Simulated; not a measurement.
# Computed paths: interstitial Cu in bixbyite In2O3, charge state +1

Consider interstitial Cu in bixbyite In2O3, charge state +1. All values below come from PBE, PAW (plane waves to 420 eV).

Cell of 80 host sites held at the relaxed PBE lattice; one k-point at (0.250, 0.250, 0.250); Fermi-Dirac width 0.01 eV, spin-restricted; finite-size errors left in. Energies are static. The charge state is imposed; whether it is stable for some Fermi level was not computed. Sites that were not tried may lie lower.

Barriers: single points on a 2×2×2 k-point mesh shifted by half a step at the band's geometries (they differ from the band's own by about 0.01 eV).

```
Route                        Start site over the lowest site run (eV)  Hop (Å)  Forward barrier (eV)  Backward barrier (eV)                        Neighbours at the start                                                                       Neighbours at the saddle  Saddle order  Forward, on the band's own sampling (eV)
---------------------------  ----------------------------------------  -------  --------------------  ---------------------  ---------------------------------------------  ---------------------------------------------------------------------------------------------  ------------  ----------------------------------------
one Cu atom jumps by itself                                      0.00     1.89                  0.26                   0.26  In at 2.41; O at 1.88, O at 1.90, O at 2.11 Å  In at 2.46, In at 2.60, In at 2.62; O at 2.07, O at 2.09, 2 O at 2.34, O at 2.65 Å   not checked                                      0.27
```

Paths come from nudged elastic bands with a climbing image.  Another band, a collective move to a site 0.42 eV higher, has its top only about 0.01 eV above that site on the 2×2×2 mesh, too little to resolve a backward barrier, and is left out of the table.
